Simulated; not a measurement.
## VCu₃O₄ (space group I-42m, No. 121; a cell from a computed database, its experimental status unchecked)

```yaml
crystal:
  lattice:
    - [-2.25271, 2.25271, 4.43688]
    - [2.25271, -2.25271, 4.43688]
    - [2.25271, 2.25271, -4.43688]
  atoms:
    - { symbol: V, position: [0.00000, 0.00000, 0.00000] }
    - { symbol: Cu, position: [0.25000, 0.75000, 0.50000] }
    - { symbol: Cu, position: [0.75000, 0.25000, 0.50000] }
    - { symbol: Cu, position: [0.50000, 0.50000, 0.00000] }
    - { symbol: O, position: [0.11183, 0.65942, 0.00000] }
    - { symbol: O, position: [0.34058, 0.34058, 0.45240] }
    - { symbol: O, position: [0.65942, 0.11183, 0.00000] }
    - { symbol: O, position: [0.88817, 0.88817, 0.54760] }
```

The values are results of plane-wave PAW DFT at the PBEsol level (unnamed code 420 eV), no spin-orbit coupling, not measurements. Γ-centred 10×10×10 mesh, Fermi–Dirac width 0.05 eV.

- Volume per atom = 11.26 Å³
- Density = 5.63 g/cm³
- Band gap = 0.11 eV (uncertain: the edges found on the path are not clean extrema)
- Total energy = -3111.798 eV/atom (σ→0; compares only within this code and set-up)

Stability against distortions was not tested. Starting moments died away, wholly or in part, for the base; another magnetic solution may exist. No Hubbard U is applied. The final runs are not spin-polarised. The zero or small gap of VCu3O4 can change with the level of theory.
